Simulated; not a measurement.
# A computed series for Zr: response to strain

Consider Zr in the hcp (Mg type) structure (space group P6_3/mmc, No. 194; a = 3.230 Å, c = 5.179 Å; relaxed with 0.1 eV smearing). Axes: x lies along a and z along c of the hexagonal cell.

Strains are applied to the cell and any free atomic positions relax.

Level of theory: PBE (PAW, spin-orbit coupling left out).

Notes on the quantities. energy relative to the base: free energy F; pressure: mean of the normal stresses, compression positive.

```
change                          energy relative to the base  pressure  shortest interatomic distance
------------------------------  ---------------------------  --------  -----------------------------
base                                             0 meV/atom   0.0 GPa                       319.1 pm
uniaxial strain ε_xx = −2.00 %                +4.1 meV/atom   1.9 GPa                       316.1 pm
uniaxial strain ε_xx = −1.00 %                +1.0 meV/atom   0.9 GPa                       318.0 pm
uniaxial strain ε_xx = −0.50 %                +0.2 meV/atom   0.5 GPa                       318.6 pm
uniaxial strain ε_xx = +0.50 %                +0.3 meV/atom  -0.5 GPa                       319.2 pm
uniaxial strain ε_xx = +1.00 %                +1.0 meV/atom  -0.9 GPa                       319.4 pm
uniaxial strain ε_xx = +1.50 %                +2.2 meV/atom  -1.3 GPa                       319.5 pm
uniaxial strain ε_xx = +2.00 %                +3.8 meV/atom  -1.8 GPa                       319.7 pm
uniaxial strain ε_xx = +2.50 %                +5.9 meV/atom  -2.2 GPa                       319.8 pm
uniaxial strain ε_xx = +3.00 %                +8.4 meV/atom  -2.6 GPa                       319.9 pm
```

Stability against distortions was not tested. The final runs are not spin-polarised.
